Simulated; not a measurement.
System: rock-salt LaSe. Method: r²SCAN+rVV10 (plane waves, PAW).

Run with plane-wave cutoff 560 eV, 16×16×16 k mesh, Fermi–Dirac smearing 0.05 eV, scalar-relativistic PAW data made under PBE.

Results at a series of volumes:

| V (Å³/atom) | E − E_lowest (meV/atom) | P (GPa) |
|---|---|---|
| 26.415 | 26.71 | 5.37 |
| 26.978 | 11.42 | 3.38 |
| 27.540 | 2.75 | 1.60 |
| 28.102 | 0.00 | 0.00 |
| 28.664 | 2.56 | -1.43 |
| 29.226 | 9.87 | -2.72 |
| 29.788 | 21.45 | -3.86 |

Problem. Fit the third-order Birch–Murnaghan equation and give B0 and B′.

Solution. V0 = 28.102 Å³/atom, B0 = 75.6 GPa, B′ = 4.5 (fit to the energies at full precision).

Spin–orbit coupling is not included; it can open a gap where bands touch, and shift volumes and moduli.

Static lattice: no zero-point or thermal effects.

The program is a first-principles code.
